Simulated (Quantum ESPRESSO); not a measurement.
One base run on SrC2 (R-3m, 3 atoms in the cell) and variants with some settings moved

```yaml
crystal:
  lattice:
    - [2.52614, -1.45846, 2.31474]
    - [0.00000, 2.91693, 2.31474]
    - [-2.52614, -1.45846, 2.31474]
  atoms:
    - { symbol: Sr, position: [0.00268, 0.00513, 0.99996] }
    - { symbol: C, position: [0.59424, 0.59668, 0.59151] }
    - { symbol: C, position: [0.41113, 0.41358, 0.40841] }
```

Base run A: PBE0, PseudoDojo standard norm-conserving (PBE) pseudopotentials in Quantum ESPRESSO, self-consistent single point.

Its settings: ecutwfc = 85 Ry; occupations = fixed; input_dft = pbe0; nqx1 = 3; nqx2 = 3; nqx3 = 3; potentials = {Sr: Sr.upf, C: C.upf}; K_POINTS = automatic 3 3 3 0 0 0; nbnd = 11; conv_thr = 1e-08 Ry.

The starting cell comes from a database of computed structures (which also holds hypothetical and non-ambient phases and stackings), without a prior relaxation at this level. Its lattice was rescaled by a random factor within 2.5 % of one. In the base run, forces exceed 1 eV/Å. Runs B and E hold the same crystal shifted rigidly to put Sr at the origin, where the code finds its symmetry and needs fewer k-points for the same mesh.

ΔF is the free energy per atom less that of run A. A dash stands where there is no value to compare (another energy zero or no entropy term, no result, no spin, no clean gap, or a mesh too coarse for one). Total energies depend on the potentials, the functional and any Hubbard or dispersion term, so they are compared only between runs that share all of them.

Runs:
- B: input_dft: pbe0 → default; nqx1: 3 → default; nqx2: 3 → default; nqx3: 3 → default; tstress: default → true [PBEsol, taken from the potentials, which are the PBEsol set here]
- C: nqx1: 3 → 2; nqx2: 3 → 2; nqx3: 3 → 2; K_POINTS: automatic 3 3 3 0 0 0 → automatic 2 2 2 0 0 0
- D: ecutwfc: 85 Ry → 59 Ry
- E: input_dft: pbe0 → vdw-df-cx; nqx1: 3 → default; nqx2: 3 → default; nqx3: 3 → default; tstress: default → true [vdW-DF-cx]

```
run  ΔF (meV/atom)  largest force (eV/Å)  gap on the mesh (eV)  k-points
---  -------------  --------------------  --------------------  --------
A             0.00                 1.217                 3.795        14
B                –                 0.352                 1.791         6
C                –                 2.047                 3.836         8
D             30.4                 1.138                 3.793        14
E                –                 0.338                 1.887         6
```

Run E against A: The largest force goes from 1.217 to 0.338 eV/Å and the gap on the mesh goes from 3.795 to 1.887 eV. The change in force can't be put down to the functional alone, since the PBE0 force isn't converged with the k-point and exchange meshes (see run C).

Run C against A: The largest force goes from 1.217 to 2.047 eV/Å and the gap on the mesh goes from 3.795 to 3.836 eV.

Run D against A: The free energy rises by 30.4 meV/atom, the largest force goes from 1.217 to 1.138 eV/Å and the gap on the mesh hardly changes (3.795 to 3.793 eV).
